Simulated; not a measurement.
```xyz
36
Lattice="3.1135 0.0000 0.0000 0.0000 3.1135 0.0000 0.0000 0.0000 42.0865" Properties=species:S:1:pos:R:3 pbc="T T T"
Al     0.0000     0.0000     0.0000
N      1.5567     0.0000     1.0860
Ga     1.5567     1.5567     2.2708
N      0.0000     1.5567     3.4453
Ga     0.0000     0.0000     4.6181
N      1.5567     0.0000     5.7913
Ga     1.5567     1.5567     6.9645
N      0.0000     1.5567     8.1378
Ga     0.0000     0.0000     9.3110
N      1.5567     0.0000    10.4842
Ga     1.5567     1.5567    11.6575
N      0.0000     1.5567    12.8307
Ga     0.0000     0.0000    14.0039
N      1.5567     0.0000    15.1771
Ga     1.5567     1.5567    16.3504
N      0.0000     1.5567    17.5236
Ga     0.0000     0.0000    18.6968
N      1.5567     0.0000    19.8700
Ga     1.5567     1.5567    21.0433
N      0.0000     1.5567    22.2165
Ga     0.0000     0.0000    23.3897
N      1.5567     0.0000    24.5629
Ga     1.5567     1.5567    25.7362
N      0.0000     1.5567    26.9094
Ga     0.0000     0.0000    28.0826
N      1.5567     0.0000    29.2558
Ga     1.5567     1.5567    30.4291
N      0.0000     1.5567    31.6023
Ga     0.0000     0.0000    32.7755
N      1.5567     0.0000    33.9488
Ga     1.5567     1.5567    35.1220
N      0.0000     1.5567    36.2952
Ga     0.0000     0.0000    37.4684
N      1.5567     0.0000    38.6413
Ga     1.5567     1.5567    39.8157
N      0.0000     1.5567    41.0006
```

Level of theory: PBE (plane waves to 420 eV, PAW). Spin–orbit coupling is left out; PBE gaps are too small against experiment. Its k-point mesh 8×8×1, Fermi–Dirac width 0.01 eV.

### Question
This cell holds two materials in layers. Name them, and give its gap.

### Answer
A (001) superlattice of 1 double layers of AlN and 17 of GaN (both in the zinc blende type), in-plane lattice that of AlN; the cell holds Al1N18Ga17 (AlN and GaN held in this type, which need not be the stable form).
| Quantity | Value |
|---|---|
| strain of bulk GaN held on this lattice, in plane and along the normal | -3.20 %, then +3.18 % |
| PBE gap of the superlattice over the mesh and listed points off it | 1.70 eV |
